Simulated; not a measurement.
Consider ZnS in the wurtzite structure (space group P6_3mc, No. 186; a = 3.8453 Å, c = 6.3052 Å). Axes: x lies along a and z along c of the hexagonal cell.

Calculations: PBE (PAW; 420 eV plane waves; scalar-relativistic without spin-orbit coupling).

Base values:

- Valence-band top at Γ = 0.00, 0.00, -0.07 eV
- Band gap = 2.08 eV
- Gap character = direct at Γ

Perturbation: the cell is stretched by 1.20 % along x with no lateral relaxation, atoms relaxed at fixed cell.

How does this affect the valence-band top at Γ, largest internal atomic displacement, band gap, energy relative to the base and gap character?

The valence-band top at Γ (three highest levels, from the VBM) changes from 0.00, 0.00, -0.07 eV to 0.00, -0.05, -0.07 eV; the largest internal atomic displacement amounts to 0.011 Å; the band gap shrinks by 0.06 eV (2.08 eV → 2.02 eV); the energy goes up by 1.0 meV/atom; the gap character remains direct at Γ.

The cells carry an imposed strain or load. No phonon test of stability was made. k-point labels follow each cell's own Brillouin zone.
